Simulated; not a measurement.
We look at the energy of the reaction as written. Reaction: B (R-3m) + As (R-3m) → cell A. The sign is products less reactants.

Cell A: a sheet of composition BAs built on BAs (zinc blende, F-43m) (111), with 1 atoms on that crystal's sites, 2 atoms, hexagonal cell of 3.37 Å (9.8 Å²), symmetry P-6m2 within 0.02 Å, 0.0 Å thick under 16 Å of vacuum, in-plane vectors held at the crystal's; planes from bottom to top: BAs, all atoms in one plane; spin state with PBE: run without spin, k-point mesh 10×10×1.
```
CELL_PARAMETERS angstrom
      3.36896     0.00000     0.00000
     -1.68448     2.91760     0.00000
      0.00000     0.00000    16.00000
ATOMIC_POSITIONS crystal
  B  0.00000 0.00000 0.50000
  As 0.66667 0.33333 0.50000
```

Reference: B (R-3m), 12 atoms in the cell, k-point mesh 8×8×8 on the run's own vectors. Conventional cell: a = 4.861 Å, b = 4.861 Å, c = 12.462 Å, α = 90.00°, β = 90.00°, γ = 120.00°.

Reference: As (R-3m), 2 atoms in the cell, k-point mesh 12×12×12 on the run's own vectors. Conventional cell: a = 3.7838 Å, b = 3.7838 Å, c = 10.1036 Å, α = 90.00°, β = 90.00°, γ = 120.00°.

Plane-wave PAW calculations with the program, its default PAW set, cutoff 420 eV, 500 eV for r2SCAN. The structures are at rest with PBE+D3(BJ), within the held lattices; other levels are single points on them. HSE06 runs on coarser k-point meshes, mended by the PBE difference between the two meshes. Neutral cells; Fermi-Dirac smearing of at most 0.05 eV in the solids, energies taken to zero width. The lattices are those relaxed with PBE+D3(BJ) or held as stated, so at other levels the solids can be strained, which adds to the spread. A dispersion term (D3(BJ), or D4 for r2SCAN) was computed beside these levels and is taken off wherever the name lacks it. Nuclei at rest; no vibrational terms. The structures are the rest points that the relaxations reached, not proven lowest. Cell A has symmetry P-6m2 within 0.02 Å and got no random move, so less symmetric positions, which may lie lower, weren't tried.

**Question.** Give the value at the level PBE+D3(BJ).

**Answer.** 1.07 eV, for B (R-3m) + As (R-3m) → cell A.

**Question.** How does the value move with the functional?

**Answer.** 
| Level | value (eV) | less PBE+D3(BJ) |
|---|---|---|
| PBE | 0.69 | -0.38 |
| r2SCAN | 0.60 | -0.47 |
| r2SCAN+D4 | 0.76 | -0.31 |
| HSE06 | 0.62 | -0.45 |

The levels shown span 0.47 eV, from r2SCAN (0.60) to PBE+D3(BJ) (1.07).
